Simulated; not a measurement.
Take SrO in the rock salt structure (space group Fm-3m, No. 225; a = 5.1951 Å) as the base. Axes: x, y, z lie along the cube axes.

(Cell as relaxed with PBE.)

Levels (PAW, earlier PAW set): PBE (420 eV, without spin-orbit coupling); r2SCAN (500 eV, no spin-orbit coupling).

Each level relaxes its own structure.

```json
[
 {"base": "volume per atom", "PBE": "17.53 Å³", "r2SCAN": "17.18 Å³"},
 {"base": "lattice parameter a", "PBE": "9.817 bohr", "r2SCAN": "9.751 bohr"},
 {"base": "band gap", "PBE": "3.33 eV", "r2SCAN": "3.80 eV"}
]
```

Perturbation: a free-standing slab of 7 layers (14 atoms, 2 a layer) is cut normal to the z axis, with 15 Å of vacuum and the in-plane cell held at bulk.

| quantity | PBE | r2SCAN |
|---|---|---|
| shortest interatomic distance | 4.725 bohr | (withheld) |
| band gap | 2.50 eV | (withheld) |
| excess energy per area of both faces (slab less bulk energy over the cell's area: twice a surface energy) | 1.01 J/m² | (withheld) |
| gap character | direct at Γ | (withheld) |
| shift of the gap caused by the change | -0.83 eV | (withheld) |

### Question
Predict the r2SCAN column.

### Answer

- shortest interatomic distance, r2SCAN: 4.703 bohr
- band gap, r2SCAN: 2.97 eV
- excess energy per area of both faces (slab less bulk energy over the cell's area: twice a surface energy), r2SCAN: 1.25 J/m²
- gap character, r2SCAN: direct at Γ
- shift of the gap caused by the change, r2SCAN: -0.83 eV

PBE's shortest interatomic distance lies 0.022 bohr above r2SCAN's (0.5 %); PBE's band gap lies 0.477 eV below r2SCAN's; PBE's excess energy per area of both faces lies 0.234 J/m² below r2SCAN's; the two agree on the gap character and shift of the gap caused by the change. Neither level is exact; r2SCAN is the comparison here, not a measurement.

The excess energy carries the mismatch between the slab's and the bulk's meshes. Whether these cells are dynamically stable was not tested. Labels are those of the standard path for the cell's own space group.
